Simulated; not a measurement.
# A computed series for PbTiO3: pressure series

Start from PbTiO$_{3}$ (space group P4mm, No. 99).

```
CELL_PARAMETERS angstrom
      3.86044     0.00000     0.00000
      0.00000     3.86044     0.00000
      0.00000     0.00000     4.26010
ATOMIC_POSITIONS crystal
  Ti 0.50000 0.50000 0.46587
  Pb 0.00000 0.00000 0.00599
  O  0.50000 0.50000 0.87936
  O  0.50000 0.00000 0.37739
  O  0.00000 0.50000 0.37739
```

Cell and atoms are relaxed at each pressure.

Levels (PAW): PBEsol (420 eV, no spin-orbit coupling); r2SCAN (500 eV, no spin-orbit coupling); HSE06 (420 eV, without spin-orbit coupling).

Band gaps by level, all at the geometries relaxed with PBEsol:

```json
[
 {"case": "base", "PBEsol": "1.70 eV", "r2SCAN": "2.05 eV", "HSE06": "2.93 eV"},
 {"case": "pressure −2 GPa", "PBEsol": "1.83 eV", "r2SCAN": "2.19 eV", "HSE06": "3.12 eV"},
 {"case": "pressure −1 GPa", "PBEsol": "1.77 eV", "r2SCAN": "?", "HSE06": "3.04 eV"},
 {"case": "pressure 1.8 GPa", "PBEsol": "1.63 eV", "r2SCAN": "?", "HSE06": "2.84 eV"},
 {"case": "pressure 4.2 GPa", "PBEsol": "1.59 eV", "r2SCAN": "1.93 eV", "HSE06": "2.77 eV"},
 {"case": "pressure 9 GPa", "PBEsol": "1.53 eV", "r2SCAN": "1.87 eV", "HSE06": "2.69 eV"},
 {"case": "pressure 45 GPa", "PBEsol": "1.18 eV", "r2SCAN": "1.53 eV", "HSE06": "2.30 eV"},
 {"case": "pressure 60 GPa", "PBEsol": "1.05 eV", "r2SCAN": "1.40 eV", "HSE06": "2.16 eV"}
]
```

Q: What belongs in the blanks?

A: 
- pressure −1 GPa, r2SCAN: 2.13 eV
- pressure 1.8 GPa, r2SCAN: 1.98 eV

Single points use the geometry relaxed with PBEsol. HSE06 gaps are upper bounds (no full band path). Spin-orbit coupling, missing from the scalar runs, can matter with Pb. Load acts through the strain it causes; cell and atoms are relaxed under it. No phonon test of stability was made. No other phases were tried under pressure. The final runs are not spin-polarised.
